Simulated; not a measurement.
Take BN (space group P6/mmm, No. 191; a = 4.5379 Å, c = 2.6220 Å; a hypothetical phase, not in the database extracts checked; made of chains) as the base. Axes: x lies along a and z along c of the hexagonal cell.

Calculations: PBE, PAW, 420 eV (scalar-relativistic without spin-orbit coupling).

Before the change:

```
Property               Value
-------------------  -------
Band gap             3.51 eV
Smallest direct gap  3.56 eV
```

The change: uniaxial strain ε_yy = −0.96 %, all other strain components held at zero, atoms relaxed at fixed cell.

Q: What does the calculation give for the stress, band gap and smallest direct gap after the change?

A: The stress (xx, yy, zz, yz, xz, xy; compression positive) comes out as (0.02, 0.02, 0.00, 0.00, 0.00, 0.00) GPa, of which about 0.01 GPa in xx and yy was already left in the relaxed base, so the strain itself adds next to nothing between these weakly interacting chains; the band gap decreases by 0.017 eV (3.51 eV → 3.50 eV); the smallest direct gap falls by 0.01 eV, from 3.56 eV to 3.55 eV.

Stability against distortions was not tested. The base started in P3_121 and relaxed to P6/mmm at this level. No dispersion term is included, though the crystal is made of layers, chains or molecules, so its spacings can come out too wide.
